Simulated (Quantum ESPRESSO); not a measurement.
Output of a Quantum ESPRESSO run (abridged):

```
     Message from routine setup:
     using ibrav=0 with symmetry is DISCOURAGED, use correct ibrav instead
     G-vector sticks info
     --------------------
     sticks:   dense  smooth     PW     G-vecs:    dense   smooth      PW
     Sum        3417    1721    517                79675    28245    4761

     bravais-lattice index     =            0
     lattice parameter (alat)  =      12.6212  a.u.
     unit-cell volume          =     825.0124 (a.u.)^3
     number of atoms/cell      =            5
     number of atomic types    =            3
     number of electrons       =        68.00
     number of Kohn-Sham states=           41
     kinetic-energy cutoff     =      40.0000  Ry
     charge density cutoff     =     320.0000  Ry
     scf convergence threshold =      1.0E-10
     mixing beta               =       0.5000
     number of iterations used =            8  plain     mixing
     Exchange-correlation=  SLA  PZ   NOGX NOGC
                           (   1   1   0   0   0   0   0)

     crystal axes: (cart. coord. in units of alat)
               a(1) = (  -0.342424   0.342424   0.874923 )
               a(2) = (   0.342424  -0.342424   0.874923 )
               a(3) = (   0.342424   0.342424  -0.874923 )

     reciprocal axes: (cart. coord. in units 2 pi/alat)
               b(1) = (  0.000000  1.460176  0.571479 )
               b(2) = (  1.460176  0.000000  0.571479 )
               b(3) = (  1.460176  1.460176  0.000000 )

     ./ba_lda_v1.uspp.F.UPF
     Pseudo is Ultrasoft + core correction, Zval = 10.0
     Using radial grid of  907 points,  7 beta functions with:
     Q(r) pseudized with  6 coefficients,  rinner =    1.700   1.700   1.700
                                                       1.700   1.700   1.700
                                                       1.700

     ./in_lda_v1.4.uspp.F.UPF
     Pseudo is Ultrasoft + core correction, Zval = 13.0
   [... lines left out ...]
         5        Pt     tau(   5) = (   0.0000000   0.0000000   1.0786057  )

   Crystallographic axes

     site n.     atom                  positions (cryst. coord.)
         1        Ba     tau(   1) = (  0.0000000  0.0000000  0.0000000  )
         2        In     tau(   2) = (  0.7500000  0.2500000  0.5000000  )
         3        In     tau(   3) = (  0.2500000  0.7500000  0.5000000  )
         4        Pt     tau(   4) = (  0.3836000  0.3836000  0.0000000  )
         5        Pt     tau(   5) = (  0.6164000  0.6164000  0.0000000  )

     number of k points=    28  Marzari-Vanderbilt smearing, width (Ry)=  0.0073
                       cart. coord. in units 2pi/alat
        k(    1) = (   0.2433627   0.2433627   0.0952464), wk =   0.0740741
        k(    2) = (   0.4867255   0.4867255   0.0952464), wk =   0.0740741
        k(    3) = (   0.7300882   0.7300882   0.0952464), wk =   0.0370370
   [... 25 lines left out ...]

     Dense  grid:    79675 G-vectors     FFT dimensions: (  72,  72,  72)

     Smooth grid:    28245 G-vectors     FFT dimensions: (  54,  54,  54)

     Initial potential from superposition of free atoms

     starting charge      63.9873, renormalised to      68.0000

     negative rho (up, down):  4.846E-01 0.000E+00
     Self-consistent Calculation

     iteration #  1     ecut=    40.00 Ry     beta= 0.50
     Davidson diagonalization with overlap

---- Real-time Memory Report at c_bands before calling an iterative solver
           516 MiB given to the printing process from OS
           138 MiB allocation reported by mallinfo(arena+hblkhd)
------------------
     ethr =  1.00E-02,  avg # of iterations =  2.4

     negative rho (up, down):  4.147E-01 0.000E+00

     total energy              =    -749.27339431 Ry
     estimated scf accuracy    <      19.04153445 Ry

     iteration #  2     ecut=    40.00 Ry     beta= 0.50
     Davidson diagonalization with overlap

---- Real-time Memory Report at c_bands before calling an iterative solver
           590 MiB given to the printing process from OS
           173 MiB allocation reported by mallinfo(arena+hblkhd)
------------------
     ethr =  1.00E-02,  avg # of iterations =  3.0

     negative rho (up, down):  4.247E-01 0.000E+00

     total energy              =    -757.33690606 Ry
   [... lines left out ...]
     estimated scf accuracy    <       1.50767675 Ry

   [... 9 blocks of this kind left out ...]

     iteration # 13     ecut=    40.00 Ry     beta= 0.50
     Davidson diagonalization with overlap

---- Real-time Memory Report at c_bands before calling an iterative solver
           598 MiB given to the printing process from OS
           180 MiB allocation reported by mallinfo(arena+hblkhd)
------------------
     ethr =  6.45E-13,  avg # of iterations =  4.3

     negative rho (up, down):  4.273E-01 0.000E+00

     total energy              =    -758.41992638 Ry
     estimated scf accuracy    <          5.5E-10 Ry

     iteration # 14     ecut=    40.00 Ry     beta= 0.50
     Davidson diagonalization with overlap

---- Real-time Memory Report at c_bands before calling an iterative solver
           598 MiB given to the printing process from OS
           180 MiB allocation reported by mallinfo(arena+hblkhd)
------------------
     ethr =  6.45E-13,  avg # of iterations =  2.0

     negative rho (up, down):  4.273E-01 0.000E+00
     End of self-consistent calculation

          k = 0.2434 0.2434 0.0952 (  3526 PWs)   bands (ev):

   -39.7703 -39.6965 -39.6964 -39.6826 -39.6824 -39.6203 -14.9941  -1.9684
    -1.9010  -1.8487  -1.7977  -1.7933  -1.7244  -1.6630  -1.6256  -1.6177
    -1.4611  -0.3615  -0.1647  -0.1383   4.2487   7.6018   8.5734   8.9041
     9.0694   9.1955   9.2821   9.3896   9.7752   9.7967  10.1765  10.9243
    11.8254  12.3908  13.5288  14.1803  14.4416  15.4147  16.4913  16.8908
    17.2251

     occupation numbers
     1.0000   1.0000   1.0000   1.0000   1.0000   1.0000   1.0000   1.0000
     1.0000   1.0000   1.0000   1.0000   1.0000   1.0000   1.0000   1.0000
     1.0000   1.0000   1.0000   1.0000   1.0000   1.0000   1.0000   1.0000
     1.0000   1.0000   1.0000   1.0000   1.0000   1.0000   1.0000   1.0000
     1.0000   0.9954   0.0000   0.0000   0.0000   0.0000   0.0000   0.0000
     0.0000

          k = 0.4867 0.4867 0.0952 (  3527 PWs)   bands (ev):

   -39.7701 -39.6967 -39.6965 -39.6827 -39.6825 -39.6203 -14.9824  -1.9104
    -1.8653  -1.8413  -1.7910  -1.7868  -1.7053  -1.6929  -1.6586  -1.6504
    -1.5326  -0.3055  -0.2691  -0.2588   5.4162   6.9691   8.2306   8.6255
     9.2434   9.4439   9.6112   9.6224   9.9795  10.0690  10.3316  10.5342
    11.1781  11.7711  12.4954  13.0236  13.0796  16.4941  16.9580  17.0458
    17.6289

     occupation numbers
     1.0000   1.0000   1.0000   1.0000   1.0000   1.0000   1.0000   1.0000
     1.0000   1.0000   1.0000   1.0000   1.0000   1.0000   1.0000   1.0000
     1.0000   1.0000   1.0000   1.0000   1.0000   1.0000   1.0000   1.0000
     1.0000   1.0000   1.0000   1.0000   1.0000   1.0000   1.0000   1.0000
     1.0000   1.0000   0.3116   0.0000   0.0000   0.0000   0.0000   0.0000
     0.0000

   [... 26 blocks of this kind left out ...]

     the Fermi energy is    12.4817 ev

!    total energy              =    -758.41992638 Ry
     estimated scf accuracy    <          7.4E-11 Ry
     smearing contrib. (-TS)   =       0.00040498 Ry
     internal energy E=F+TS    =    -758.42033136 Ry

     The total energy is F=E-TS. E is the sum of the following terms:
     one-electron contribution =    -235.15449285 Ry
     hartree contribution      =     165.04821494 Ry
     xc contribution           =    -215.78641768 Ry
     ewald contribution        =    -472.52763577 Ry

     convergence has been achieved in  14 iterations

     negative rho (up, down):  4.273E-01 0.000E+00

     Forces acting on atoms (cartesian axes, Ry/au):

     atom    1 type  1   force =    -0.00000000    0.00000000   -0.00000000
     atom    2 type  2   force =     0.00000000    0.00000000    0.00000000
     atom    3 type  2   force =    -0.00000000    0.00000000    0.00000000
     atom    4 type  3   force =     0.00000000    0.00000000    0.00103945
     atom    5 type  3   force =     0.00000000    0.00000000   -0.00103945

     Total force =     0.001470     Total SCF correction =     0.000011

     negative rho (up, down):  4.273E-01 0.000E+00
          total   stress  (Ry/bohr**3)                   (kbar)     P=      -57.67
  -0.00037875   0.00000000   0.00000000          -55.72        0.00        0.00
   0.00000000  -0.00037875   0.00000000            0.00      -55.72        0.00
   0.00000000  -0.00000000  -0.00041852            0.00       -0.00      -61.57

   JOB DONE.
```

Q: Write an input that gives this output.

A: Other spellings and defaults could give the same log, and not every line can be read from it. The input that was run (DFT, LDA (PZ), plane waves, GBRV 1.5 ultrasoft (LDA) pseudopotentials):

```fortran
&CONTROL
   calculation = 'scf'
   prefix = 'run'
   outdir = './tmp'
   pseudo_dir = './'
   verbosity = 'high'
   tprnfor = .true.
   tstress = .true.
/
&SYSTEM
   ibrav = 0
   nat = 5
   ntyp = 3
   ecutwfc = 40
   ecutrho = 320
   occupations = 'smearing'
   smearing = 'marzari-vanderbilt'
   degauss = 0.0073499
/
&ELECTRONS
   conv_thr = 1.0d-10
   mixing_beta = 0.5
/
ATOMIC_SPECIES
Ba   137.3270  ba_lda_v1.uspp.F.UPF
In   114.8180  in_lda_v1.4.uspp.F.UPF
Pt   195.0840  pt_lda_v1.4.uspp.F.UPF
ATOMIC_POSITIONS {crystal}
Ba    0.000000000    0.000000000    0.000000000
In    0.750000000    0.250000000    0.500000000
In    0.250000000    0.750000000    0.500000000
Pt    0.383600000    0.383600000    0.000000000
Pt    0.616400000    0.616400000    0.000000000
K_POINTS {automatic}
6 6 6  1 1 1
CELL_PARAMETERS {angstrom}
  -2.287000000     2.287000000     5.843480000
   2.287000000    -2.287000000     5.843480000
   2.287000000     2.287000000    -5.843480000
```

The starting cell comes from a database of computed structures (which also holds hypothetical and non-ambient phases and stackings), without a prior relaxation at this level. Spin polarisation is off. With a pressure of about -6 GPa the cell is away from its equilibrium volume at this level.
